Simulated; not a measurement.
# NiAs-type CoSb: properties by level of theory

Reference values: formation enthalpy -0.217 ± 0.04 eV/atom (measured, 298 K, copied from a table, unchecked, no zero-point or thermal correction; as tabulated in Wang et al. (2021), doi:10.1038/s41598-021-94550-5).

| level (code) | equilibrium lattice constant a (Å) | lattice parameter c (Å) | bulk modulus (GPa) | cohesive energy (eV/atom) | enthalpy of formation (eV/atom) |
|---|---|---|---|---|---|
| revPBE | 3.902 | 5.222 | 126 | 3.50 | -0.106 |
| PBE-D4 | 3.835 | 5.138 | 148 | 4.54 | -0.218 |
| r²SCAN+rVV10 | 3.835 | 5.136 | 150 | 3.94 | -0.057 |

Caveats: an element that serves as reference has a cell well above its measured volume (revPBE). The program's density-functional and Hartree–Fock values are scalar-relativistic unless marked +SOC, with PAW data made under PBE.

The crystal itself was run without spin with revPBE, PBE-D4, r²SCAN+rVV10; a magnetic state was not tried in these runs.

Free atoms are spin-polarised, in the lowest state found; at levels without +SOC their spin–orbit coupling is left out.

The program is an electronic-structure code.
